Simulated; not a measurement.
In a bare RuAl wire along [100], square section, 8 atoms a period, spin-degenerate bands cross the Fermi level 10 times between Γ and the zone edge.

All values below come from PBE (plane waves to 420 eV, PAW). Mesh 1×1×20. No spin polarisation, so a magnetic state wasn't tested. It repeats along c; a and b span vacuum. An idealised model, cut from the bulk lattice. It keeps the symmetry and period of its start, so it need not be a minimum against all distortions.

Q: What are the conductance and the two-terminal resistance of a perfect, endless piece?

A: Each crossing on the half of the zone with k > 0 has a partner at −k, so it gives one mode in each direction. Counting spin there are 20 modes, each carrying e²/h = 38.74 μS. G = 20 × 38.74 = 774.8 μS and R = 1/G = 1.29 kΩ, whatever the length. Scattering by phonons, roughness and contacts can only raise R.
